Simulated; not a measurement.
Start from Se (space group P3_121, No. 152; a = 4.5294 Å, c = 5.0424 Å; made of chains). Axes: x lies along a and z along c of the hexagonal cell.

All numbers come from PBE, PAW, 420 eV (no spin-orbit coupling), earlier PAW set.

Base values:

| Item | Value |
|---|---|
| Band gap | 1.04 eV |
| Smallest direct gap | 1.23 eV |

Perturbation: tensor shear ε_yz = +1.90 % (engineering shear γ = 0.0380), atoms relaxed at fixed cell.

Q: How does this affect the band gap?

A: The band gap shrinks by 0.11 eV (1.04 eV → 0.93 eV).

Q: How does this affect the stress?

A: The stress (xx, yy, zz, yz, xz, xy; compression positive) amounts to (-0.09, 0.17, 0.02, -0.45, 0.00, 0.00) GPa.

Q: Estimate the effect on the energy relative to the base.

A: The energy grows by 1.6 meV/atom.

Q: What happens to the smallest direct gap?

A: The smallest direct gap decreases by 0.07 eV to 1.16 eV.

The cells carry an imposed strain or load. Whether these cells are dynamically stable was not tested. No dispersion term is included, though the crystal is made of layers, chains or molecules, so its spacings can come out too wide.
